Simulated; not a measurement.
**CdSe, response to strain**

Base system: CdSe in the wurtzite structure (space group P6_3mc, No. 186).

```
CdSe
1.0
    4.30194     0.00000     0.00000
   -2.15097     3.72559     0.00000
    0.00000     0.00000     7.02103
Cd Se
2 2
Direct
  0.33333   0.66667   0.00013
  0.66667   0.33333   0.50013
  0.33333   0.66667   0.37587
  0.66667   0.33333   0.87587
```

Cartesian axes are those of the cell as printed.

Strains are applied to the cell and any free atomic positions relax; under biaxial strain the out-of-plane vector relaxes too.

Calculations: PBEsol, PAW, 420 eV (spin-orbit coupling left out).

Notes on the quantities. pressure: mean of the normal stresses, compression positive.

```json
[
 {"variant": "base", "electron mass": "0.055 mₑ (at Γ)", "ratio −ε⊥/ε∥": "–", "band gap": "0.54 eV", "pressure": "0.00 GPa"},
 {"variant": "biaxial strain −3.00 %, plane normal [001], relaxed out of plane", "electron mass": "0.060 mₑ out of plane, 0.052 mₑ in plane (at Γ)", "ratio −ε⊥/ε∥": "0.92", "band gap": "0.45 eV", "pressure": "1.72 GPa"},
 {"variant": "biaxial strain −2.40 %, plane normal [001], relaxed out of plane", "electron mass": "0.059 mₑ out of plane, 0.054 mₑ in plane (at Γ)", "ratio −ε⊥/ε∥": "0.92", "band gap": "0.48 eV", "pressure": "1.37 GPa"},
 {"variant": "biaxial strain −1.80 %, plane normal [001], relaxed out of plane", "electron mass": "0.058 mₑ out of plane, 0.055 mₑ in plane (at Γ)", "ratio −ε⊥/ε∥": "0.92", "band gap": "0.50 eV", "pressure": "1.02 GPa"},
 {"variant": "biaxial strain −1.20 %, plane normal [001], relaxed out of plane", "electron mass": "0.056 mₑ (at Γ)", "ratio −ε⊥/ε∥": "0.93", "band gap": "0.52 eV", "pressure": "0.67 GPa"},
 {"variant": "biaxial strain −0.60 %, plane normal [001], relaxed out of plane", "electron mass": "0.055 mₑ (at Γ)", "ratio −ε⊥/ε∥": "–", "band gap": "0.53 eV", "pressure": "0.33 GPa"}
]
```

Effective masses come from finite differences of ±0.01 Å⁻¹. No phonon test of stability was made.
